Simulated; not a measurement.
Migration barriers of dopant-vacancy pairs in metallic hosts: PBE bands (plane waves to 420 eV, PAW, climbing-image NEB) beside r2SCAN single points (500 eV) at the PBE geometries. Forward barriers of single hops from the lowest site run, static nuclei, no finite-size correction. The rows are a random draw from the bands that converged and passed our checks of state and shape. Saddle orders were checked for a part of the study's bands only and are not shown. Vacancies start on their lattice site; split forms were not set up. Spin-orbit coupling is left out.

```csv
Defect,Route,"Hop (Å), direction in the unit cell","End over start, densest mesh run (eV)",Cell and PBE mesh,r2SCAN k-points,PBE (eV),r2SCAN (eV)
"V-vacancy pair (V on Mo, Mo vacant) in bcc Mo, charge 0",V changes places with the vacancy (V-vacancy distance between ideal sites 2.74 Å throughout),"2.74 along (0.50, 0.50, 0.50)",0.00,"36 sites, 2×2×3 shifted",same mesh,1.21,1.30
"Cu-vacancy pair (Cu on Al, Al vacant) in fcc Al, charge 0",a nearby Al jumps into the vacancy (Cu-vacancy distance between ideal sites 2.86 → 5.72 Å),"2.83 along (0.00, -0.50, -0.50)",0.02,"32 sites, 4×4×4 shifted",same mesh,0.59,0.71
"Au-vacancy pair (Au on Mo, Mo vacant) in bcc Mo, charge 0",Au changes places with the vacancy (Au-vacancy distance between ideal sites 2.74 Å throughout),"1.91 along (0.35, 0.35, 0.35)",0.00,"36 sites, 2×2×3 shifted",same mesh,0.38,0.43
"Ti-vacancy pair (Ti on Al, Al vacant) in fcc Al, charge 0",a nearby Al jumps into the vacancy (Ti-vacancy distance between ideal sites 4.04 → 4.95 Å),"2.78 along (0.49, 0.00, -0.49)",0.21,"32 sites, 4×4×4 shifted",same mesh,0.71,[?]
"Sn-vacancy pair (Sn on W, W vacant) in bcc W, charge 0",Sn changes places with the vacancy (Sn-vacancy distance between ideal sites 2.76 Å throughout),"2.10 along (0.38, 0.38, 0.38)",0.00,"36 sites, 2×2×3 shifted",same mesh,0.45,0.53
"Re-vacancy pair (Re on Cu, Cu vacant) in fcc Cu, charge 0",Re changes places with the vacancy (Re-vacancy distance between ideal sites 2.57 Å throughout),"2.46 along (0.00, 0.48, 0.48)",0.00,"32 sites, 2×2×2 shifted",same mesh,1.28,1.35
"Re-vacancy pair (Re on Mo, Mo vacant) in bcc Mo, charge 0",Re changes places with the vacancy (Re-vacancy distance between ideal sites 2.74 Å throughout),"2.76 along (0.50, 0.50, 0.50)",0.00,"36 sites, 2×2×3 shifted",same mesh,1.35,[?]
"Ta-vacancy pair (Ta on Ru, Ru vacant) in hcp Ru, charge 0",Ta changes places with the vacancy (Ta-vacancy distance between ideal sites 2.72 Å throughout),"2.59 along (-0.95, 0.00, 0.00)",0.00,"36 sites, 2×2×2 shifted along c",same mesh,1.69,1.75
```

Q: Complete the blanks.

A: 
- Re-vacancy pair (Re on Mo, Mo vacant) in bcc Mo, charge 0, r2SCAN (eV): 1.49
- Ti-vacancy pair (Ti on Al, Al vacant) in fcc Al, charge 0, r2SCAN (eV): 0.85
